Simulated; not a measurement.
Si3Ru2 (Pbcn, No. 60)

These are r²SCAN-D4 (PAW) values and carry that method's errors.

Run with plane-wave cutoff 500 eV, 4×6×8 k mesh (along the axes of the cell as run), gaussian smearing 0.02 eV, no spin polarisation, scalar-relativistic PAW data made under PBE.

Cell (relaxed at this level):

```cif
data_Ru16Si24
_chemical_formula_sum 'Si24 Ru16'
_space_group_name_H-M_alt 'Pbcn'
_space_group_IT_number 60
_space_group_name_Hall '-P 2n 2ab'
_cell_length_a 11.04899
_cell_length_b 8.92649
_cell_length_c 5.52116
_cell_angle_alpha 90.000
_cell_angle_beta 90.000
_cell_angle_gamma 90.000
loop_
_atom_site_label
_atom_site_type_symbol
_atom_site_symmetry_multiplicity
_atom_site_Wyckoff_symbol
_atom_site_fract_x
_atom_site_fract_y
_atom_site_fract_z
_atom_site_occupancy
Si1 Si 8 d 0.13227 0.39633 0.10423 1
Si2 Si 8 d 0.17960 0.06288 0.91322 1
Si3 Si 8 d 0.42616 0.29400 0.05757 1
Ru1 Ru 4 c 0.00000 0.57604 0.25000 1
Ru2 Ru 4 c 0.00000 0.04010 0.25000 1
Ru3 Ru 8 d 0.24568 0.18769 0.26319 1
```

```json
{
 "band_gap": "0.67 eV (on the SCF k mesh)"
}
```

Note: the relaxation could not lower the start's symmetry, so the cell can be a saddle point above a distorted one.

Spin–orbit coupling is not included.

Static lattice: no zero-point or thermal effects.

The program is an electronic-structure code.
